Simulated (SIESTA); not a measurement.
**How far to go with shifted k-point meshes: ZrO2 (I4mm, 3 atoms in the cell)**

```xyz
3
Lattice="0.0000 2.5577 2.5577 2.5577 0.0000 2.5577 2.5577 2.5577 0.0000" Properties=species:S:1:pos:R:3 pbc="T T T"
Zr     0.0000     0.0000     0.0500
O      1.2789     1.2789     1.2789
O      3.8366     3.8366     3.8366
```

Method of the run: SIESTA with GGA PBE, numerical atomic orbitals TZP, PseudoDojo PBE standard norm-conserving potentials (rewritten from UPF to PSML).

Base settings: XC.functional = GGA; XC.authors = PBE; potentials = PseudoDojo PBE standard; PAO.BasisSize = TZP; PAO.EnergyShift = 0.005 Ry; MeshCutoff = 300 Ry; kgrid.MonkhorstPack = 4 4 4; OccupationFunction = FD; ElectronicTemperature = 0.01 eV; MaxSCFIterations = 150.

Shifted meshes do not hold Γ, so a gap read on them misses any band edge there.

Only quantities that move along the ladder and can be compared are tabulated.

The starting cell has typed, rounded lattice constants, without a prior relaxation at this level. Its lattice was rescaled by up to half a per cent. One atom was moved a little off its site on purpose. Values carry the incompleteness of an atom-centred basis.

Steps (kgrid.MonkhorstPack): 2 2 2 shifted by 0.5 0.5 0.5; 3 3 3 shifted by 0.5 0.5 0.5; 4 4 4 shifted by 0.5 0.5 0.5; 5 5 5 shifted by 0.5 0.5 0.5; 6 6 6 shifted by 0.5 0.5 0.5; 7 7 7 shifted by 0.5 0.5 0.5; 8 8 8 shifted by 0.5 0.5 0.5; 9 9 9 shifted by 0.5 0.5 0.5; 10 10 10 shifted by 0.5 0.5 0.5; 11 11 11 shifted by 0.5 0.5 0.5; 12 12 12 shifted by 0.5 0.5 0.5; 13 13 13 shifted by 0.5 0.5 0.5; 14 14 14 shifted by 0.5 0.5 0.5; 18 18 18 shifted by 0.5 0.5 0.5; 22 22 22 shifted by 0.5 0.5 0.5; 24 24 24 shifted by 0.5 0.5 0.5.

Q: What is the coarsest kgrid.MonkhorstPack that holds the forces within 0.005 eV/Å of the last step, with all finer ones?

A: 5 5 5 shifted by 0.5 0.5 0.5; the step before is off by 0.005 eV/Å.

Q: What is the coarsest kgrid.MonkhorstPack that holds the pressure within 0.1 GPa of the last step, with all finer ones?

A: 3 3 3 shifted by 0.5 0.5 0.5; the step before is off by 0.77 GPa.

Q: What is the coarsest kgrid.MonkhorstPack that holds the free energy within 1 meV/atom of the last step, with all finer ones?

A: 4 4 4 shifted by 0.5 0.5 0.5; the step before is off by 1.6 meV/atom.

| kgrid.MonkhorstPack | free energy less the last step's (meV/atom) | pressure (GPa) | largest difference of a force vector from the last step's (eV/Å) | gap on the mesh (eV) |
|---|---|---|---|---|
| 2 2 2 shifted by 0.5 0.5 0.5 | -24.29 | 1.72 | 0.495 | 4.963 |
| 3 3 3 shifted by 0.5 0.5 0.5 | -1.65 | 2.44 | 0.023 | 4.139 |
| 4 4 4 shifted by 0.5 0.5 0.5 | -0.24 | 2.49 | 0.005 | 3.736 |
| 5 5 5 shifted by 0.5 0.5 0.5 | -0.02 | 2.49 | 0.000 | 3.521 |
| 6 6 6 shifted by 0.5 0.5 0.5 | -0.01 | 2.48 | 0.000 | 3.395 |
| 7 7 7 shifted by 0.5 0.5 0.5 | 0.00 | 2.49 | 0.000 | 3.316 |
| 8 8 8 shifted by 0.5 0.5 0.5 | 0.00 | 2.49 | 0.000 | 3.263 |
| 9 9 9 shifted by 0.5 0.5 0.5 | 0.00 | 2.49 | 0.000 | 3.226 |
| 10 10 10 shifted by 0.5 0.5 0.5 | 0.00 | 2.49 | 0.000 | 3.200 |
| 11 11 11 shifted by 0.5 0.5 0.5 | 0.00 | 2.49 | 0.000 | 3.180 |
| 12 12 12 shifted by 0.5 0.5 0.5 | 0.00 | 2.49 | 0.000 | 3.164 |
| 13 13 13 shifted by 0.5 0.5 0.5 | 0.00 | 2.49 | 0.000 | 3.152 |
| 14 14 14 shifted by 0.5 0.5 0.5 | 0.00 | 2.49 | 0.000 | 3.143 |
| 18 18 18 shifted by 0.5 0.5 0.5 | 0.00 | 2.49 | 0.000 | 3.119 |
| 22 22 22 shifted by 0.5 0.5 0.5 | 0.00 | 2.49 | 0.000 | 3.107 |
| 24 24 24 shifted by 0.5 0.5 0.5 | 0.00 | 2.49 | 0.000 | 3.103 |
